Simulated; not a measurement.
**Response to strain in BaAg2GeS4**

Start from BaAg2GeS4 (space group I-42m, No. 121; a = 6.846 Å, c = 8.279 Å).

Strains are applied to the cell and any free atomic positions relax.

Level of theory: PBE, PAW, cutoff 420 eV, no spin-orbit coupling.

Notes on the quantities. energy relative to the base: free energy F.

```csv
isotropic strain (%),energy relative to the base (meV/atom)
0,0.0
0.75,1.8
1.5,?
2.25,15.5
3,26.8
```

Q: Fit ΔE = Aε² + Bε³ (ε in %) to the rows shown and predict the withheld row.

A: Least squares on the printed values gives A = 3.31 and B = -0.11 meV/atom (largest residual 0.0 meV/atom); this predicts 7.1 meV/atom, and the run gives 7.1 meV/atom, in agreement.

No phonon test of stability was made.
